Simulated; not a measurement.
Step 1 of the relaxation of Al on the Nb site in ferroelectric LiNbO3, charge −2: positions (Å) and forces (eV/Å). Computed with PBE, PAW (plane waves to 420 eV). 2×2×2 Γ-centred k-points, no spin polarisation. The relaxation began from host sites, with small random moves.

```
120
Lattice="-5.1906 8.9903 0.0000 10.3811 0.0000 0.0000 0.0000 0.0000 -14.0147" Properties=species:S:1:pos:R:3:forces:R:3 pbc="T T T"
Li     0.0208    -0.0553    -3.0488   -0.1330    0.1501   -0.3844
Li    -0.0450    -0.0366   -10.0510    0.3186    0.2596    0.3990
Li     2.5477     1.4770    -5.4246   -0.5267   -0.0368   -0.2330
Li     2.5947     1.4915   -12.4081    0.0109    0.0027    0.0861
Li     0.0068     2.9918    -0.7266   -0.0393    0.0567   -0.1110
Li     0.0203     3.0271    -7.7784    0.0306   -0.5234    0.5754
Al    -0.0465    -0.0338    -7.0179    0.8021    0.9407    1.3901
Nb    -0.0006     0.0065   -14.0018   -0.0821   -0.0320   -0.7179
Nb     2.5979     1.4927    -2.3227   -0.3858    0.3293   -1.4496
Nb     2.6169     1.5538    -9.3444   -1.5365   -1.8381    1.8800
Nb     0.0057     3.0520    -4.6423    1.1366   -4.4278   -3.0134
Nb     0.0080     2.9972   -11.6764   -0.4027   -0.3044    0.6354
O      1.9135     0.0822    -3.7974    0.4053    0.0786    0.9306
O      3.2379     0.0456   -10.7856    0.0671   -0.4449   -0.6394
O      1.6374     0.1767    -8.4838    0.0587    0.8493   -0.5647
O      3.6033     0.1668    -1.4537    0.2447   -0.2861    0.3648
O      0.9458     1.2820    -1.4570   -0.2762   -0.1029    0.5386
O      4.2399     1.2848    -8.4523    0.5805    0.0586    0.1054
O     -0.6428     1.5464   -13.1252   -0.0125   -0.1789   -0.0952
O      0.6654     1.5702    -6.0760   -0.9801    0.0323    0.0403
O      1.0081     1.6754   -10.7843   -0.2349    0.2651   -0.5045
O      4.1829     1.6783    -3.7793   -0.0064   -0.1190    0.2692
O      1.6535     2.7875    -3.7769    0.6080    0.1767    0.8972
O      3.5334     2.7871   -10.7854    0.1636    0.3178   -0.5134
O      1.9561     3.0458    -8.3972   -0.0429    0.0380   -0.7398
O      3.2382     3.0407    -1.4568    0.1197    0.1626    0.4016
O     -1.5255     3.1808    -6.1280   -0.9221    0.5075   -0.0709
O      1.5806     3.1784   -13.1251    0.0373   -0.2261    0.0329
O     -0.9381     4.2746   -13.1310   -0.0412    0.1195   -0.0044
O      0.9468     4.2738    -6.1218    0.1144    0.6725    0.0937
Li     5.1952    -0.0055    -3.0646    0.0175   -0.0125   -0.1131
Li     5.1819    -0.0024   -10.0656   -0.0821    0.0170    0.1493
Li     7.8389     1.4773    -5.3765    0.3385   -0.1858   -0.2197
Li     7.7924     1.5018   -12.4074   -0.0345    0.0797    0.0183
Li     5.1953     3.0040    -0.7207    0.0299   -0.0396   -0.0682
Li     5.1985     2.9966    -7.7265   -0.0014    0.0838    0.0042
Nb     5.1991     0.0029    -7.0002   -1.2217   -0.2483    0.8467
Nb     5.1853    -0.0031   -14.0147    0.2135    0.1646   -0.4835
Nb     7.7945     1.4978    -2.3315    0.6607    0.0864   -1.0065
Nb     7.7898     1.4388    -9.3424    0.7275    1.3865    1.6244
Nb     5.1939     3.0030    -4.6593   -0.2575   -0.1736   -0.6171
Nb     5.1948     2.9972   -11.6644    0.2347    0.2735    0.2934
O      7.1362     0.0434    -3.7856   -0.3440    0.4579    0.6183
O      8.4350     0.0364   -10.7887   -0.0182   -0.0618   -0.2670
O      6.7162     0.1604    -8.4577    0.3453   -0.0332   -0.3885
O      8.7923     0.1704    -1.4560    0.2821   -0.3154    0.5786
O      6.1371     1.2914    -1.4541   -0.5597   -0.1564    0.4143
O      9.4247     1.2266    -8.4568   -0.5994   -0.2597   -0.2926
O      4.5558     1.5346   -13.1329   -0.1376    0.0096    0.0367
O      5.8244     1.5357    -6.1249    0.0670    0.0764    0.0806
O      6.1938     1.6757   -10.7898   -0.1135   -0.1647   -0.2484
O      9.3343     1.6873    -3.7391   -0.1118    0.3300    0.2307
O      6.8373     2.7766    -3.7844    0.0989    0.1314    0.1943
O      8.7253     2.7911   -10.7888    0.2798   -0.0864   -0.3076
O      7.1516     3.0396    -8.4523    0.1943   -0.8868   -0.4518
O      8.4271     3.0350    -1.4402   -0.0229    0.3182    0.3524
O      3.6130     3.1740    -6.1155    0.2202   -0.0184    0.1100
O      6.7705     3.1634   -13.1247    0.0572    0.0965   -0.0221
O      4.2450     4.2773   -13.1352    0.1839    0.0249    0.1407
O      6.1284     4.2892    -6.1223   -0.1935   -0.3035    0.3111
Li    -2.5868     4.4924    -3.0581   -0.0107    0.0159   -0.0826
Li    -2.5916     4.5032   -10.0648   -0.0577   -0.0819    0.2557
Li    -0.0053     5.9993    -5.3905   -0.0087    0.0457   -0.0188
Li    -0.0053     5.9863   -12.4032    0.0187    0.0072    0.0036
Li    -2.5929     7.4839    -0.7202   -0.0245   -0.0105   -0.0713
Li    -2.6001     7.4647    -7.6775   -0.4636    0.2474    0.3099
Nb    -2.5990     4.4923    -6.9930    0.4647    0.1688    0.2610
Nb    -2.5964     4.5004   -14.0008    0.0616   -0.3413   -0.5011
Nb    -0.0016     6.0019    -2.3319    0.5473   -0.0668   -1.0388
Nb     0.0078     5.9931    -9.3409   -0.3879   -0.1955    1.0297
Nb    -2.6269     7.5150    -4.6195   -1.9205    0.5530   -3.0489
Nb    -2.5949     7.5001   -11.6685    0.3795    0.3041    0.4513
O     -0.6374     4.5300    -3.7784   -0.8083    1.8296    1.1135
O      0.6350     4.5291   -10.7895    0.1706    0.1203   -0.1005
O     -1.0196     4.6659    -8.4569    0.5969    0.3683   -0.5079
O      1.0141     4.6607    -1.4473    0.0012    0.0251    0.2008
O     -1.6486     5.7821    -1.4413   -0.3110   -0.0748    0.2954
O      1.6555     5.7879    -8.4529   -0.1909    0.1445   -0.2840
O     -3.2317     6.0321   -13.1206   -0.1230    0.1116    0.0535
O     -1.9463     6.0370    -6.1175    0.0313   -0.3556    0.0762
O     -1.5864     6.1760   -10.7909   -0.0582    0.0309   -0.2507
O      1.5781     6.1739    -3.7835   -0.2834   -0.1073    0.2676
O     -0.9397     7.2710    -3.7808    0.3611   -0.0350    0.5449
O      0.9407     7.2699   -10.7940    0.2319    0.1874   -0.2414
O     -0.6409     7.5232    -8.4529    0.0948   -0.1934   -0.2284
O      0.6503     7.5296    -1.4489   -0.0102    0.3014    0.3346
O     -4.2297     7.6978    -6.1276    1.0351   -0.3350    0.6885
O     -1.0080     7.6631   -13.1360   -0.1178   -0.0873    0.0978
O     -3.5408     8.7688   -13.1254    0.0446    0.1098   -0.0280
O     -1.6648     8.7611    -6.0640    1.3186    0.2547   -0.6225
Li     2.5897     4.4999    -3.0540   -0.0696    0.0505   -0.1375
Li     2.5969     4.4871   -10.0627    0.0774    0.0702    0.1853
Li     5.1638     5.9488    -5.3653    0.1883    0.6576   -0.2616
Li     5.1989     5.9913   -12.4048   -0.0141   -0.0318    0.0223
Li     2.5897     7.4911    -0.7164    0.0218   -0.0276   -0.1264
Li     2.6103     7.5500    -7.7298    0.1840    0.0711    0.3784
Nb     2.6001     4.5023    -6.9983    0.1059   -0.1482    0.5539
Nb     2.6000     4.4876   -14.0069   -0.2116    0.4192   -0.6618
Nb     5.1947     5.9861    -2.3321   -0.4756    0.6693   -1.0863
Nb     5.1896     6.0524    -9.3481    0.7835   -1.4582    1.6338
Nb     2.5920     7.5417    -4.6982    2.1820    0.4613   -1.2432
Nb     2.5949     7.5005   -11.6749   -0.2866   -0.4877   -0.0944
O      4.5574     4.5316    -3.7836   -0.0758    0.0233    0.2755
O      5.8354     4.5307   -10.7849   -0.0602   -0.3352   -0.5322
O      4.1742     4.6645    -8.4622    0.3354    0.4409   -0.4614
O      6.2061     4.6730    -1.4423    0.3139   -0.4243    0.3698
O      3.5343     5.7759    -1.4561   -0.1491   -0.1424    0.3750
O      6.8954     5.7630    -8.4323   -1.1425    0.2998   -0.9232
O      1.9482     6.0402   -13.1278    0.1096   -0.1118    0.0164
O      3.2383     5.9988    -6.0714   -0.1265   -0.1574   -0.1571
O      3.6065     6.1758   -10.7953   -0.1192    0.0793   -0.2832
O      6.7669     6.1630    -3.7852   -0.0744   -0.6422    0.7580
O      4.2972     7.2453    -3.7766   -0.8486   -0.0012    0.1807
O      6.1344     7.2874   -10.7920   -0.1146    0.0254   -0.1893
O      4.5259     7.4762    -8.4535   -0.0073    0.9255    0.2201
O      5.8317     7.5228    -1.4515    0.1499    0.3633    0.4749
O      1.0125     7.6599    -6.1140   -0.3885   -0.0232   -0.1269
O      4.1808     7.6657   -13.1369   -0.0446   -0.0481    0.1616
O      1.6493     8.7686   -13.1284    0.1129    0.0688    0.0993
O      3.4899     8.7492    -6.1436   -0.2661   -0.6152    0.5045
```

The cell's energy here lies 2.11 eV above the relaxed end, reached after 10 steps.
